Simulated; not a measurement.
InSb under load (space group F-43m), r2SCAN with spin-orbit coupling, rigid bands run with an electronic-structure code. Condition of this run: hydrostatic pressure of 3.9 GPa (compression positive) (the target of the relaxation). The zinc-blende structure is kept here, though real InSb turns into a denser metallic phase below this pressure. Band gap 0.37 eV, N_c = 1.43e17 cm⁻³ and N_v = 7.23e18 cm⁻³ at 300 K, conductivity masses of 0.0356 mₑ (electrons) and 0.288 mₑ (holes). Take k_BT = 0.02585 eV.

Find the intrinsic carrier density and the intrinsic Fermi level.

n_i = √(N_c N_v) exp(−E_g/2k_BT) = 1.02e18 × exp(−7.16) = 7.9e14 cm⁻³. The level lies (k_BT/2) ln(N_v/N_c) = 51 meV from mid-gap (positive towards the conduction band). Each 0.1 eV added to the gap lowers n_i by a factor of 6.9.

What thermal injection velocity √(2k_BT/πm) limits a ballistic channel?

2.85e7 cm/s for electrons and 1.00e7 cm/s for holes, a ratio of √(m_h/m_e) = 2.84, for dilute carriers.

Rigid bands with the computed gap; masses take one relaxation time for all states. Geometry: cell and atoms relaxed with PBEsol.
